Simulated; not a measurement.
SrTe: stress against strain

SrTe (rock salt, Fm-3m, 36.046 Å³/atom at rest, cube axes along x, y and z) under a strain ε along a cube axis (axis z), the other axes held. PBEsol in a plane-wave DFT program (PAW, default set), 420 eV, 9×9×9 Γ-centred mesh, Fermi-Dirac smearing 0.05 eV; ions are relaxed within the symmetry of each cell. Stress is positive for a compressed cell.

Here s stands for strain and y for stress zz.

```
strain (%)  stress zz (GPa)
----------  ---------------
-3.00                     ?
-1.50                  1.43
-1.00                  0.92
-0.50                  0.45
0.00                   0.00
0.50                  -0.42
1.00                  -0.81
1.50                  -1.17
```

Task: Using a straight line, estimate the missing y at s = -3.00 from the other rows, showing the fit.

Result: Means: s 0, y 0.057. About the means, the sum of products is -6.0650 and the sum of squares of s is 7.0000; the slope is their ratio. Least squares gives y = 0.057 - 0.8664·s. Residuals (row less fit): 0.073, -0.003, -0.040, -0.057, -0.044, -0.001, 0.073; standard error 0.059 (degrees of freedom: 5). The slope gives the elastic constant C11 = 87 ± 2 GPa. At the withheld row, y = 0.057 - 0.8664 × (-3.0) = 2.656 GPa. The calculation gives 3.15 GPa, 0.494 GPa above the prediction (11.4 % of the range of y in the table). The row lies outside the fitted rows, so this is an extrapolation. From the scatter of the fitted rows alone, a prediction at this place has a standard error of 0.092 GPa, so the miss is 5.4 times that.

One order more, fitted to all 13 runs of the series, follows each within 0.02, so the miss is the next term of a smooth law. Rows are the converged runs of the series near zero and its far end; series whose fitted rows scatter by over a few per cent of the range, as at a crossing or softening among them, aren't shown in this form. Most that stay on the fit to the last digits aren't either.
